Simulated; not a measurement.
Surface energy of the (110) surface of rock-salt LiF in its 1x1 cell (cut with top plane F + Li, bottom plane F + Li), outermost plane spacing 1.44 Å in the ideal cut, worked from total energies, which count from the potentials' own zero.

Method: RPBE, at the PBE geometry (plane waves to 420 eV, PAW).

Slab: 18 atoms, F9Li9, 11.5 Å thick at the start; k 9x6x1, smearing 0.025 eV, dipole-corrected; single point; on the structure that PBE left under its start's symmetry; no spin, no spin-orbit, no U.

```
quantity                                             value
-------------------------------------------  -------------
slab, F9Li9                                  -9169.1765 eV
bulk cell, FLi, on the slab's in-plane mesh  -1018.8972 eV
area of one face                                 11.703 Å²
```

Question: What surface energy follows, as the mean over the slab's two faces?

Answer: the slab holds N = 9 bulk cells, so E(slab) − N·E(bulk) = 0.898 eV. Divided by 2A = 23.41 Å² this is 38.4 meV/Å², and with 1 eV/Å² = 16.02 J/m², γ = 0.61 J/m².
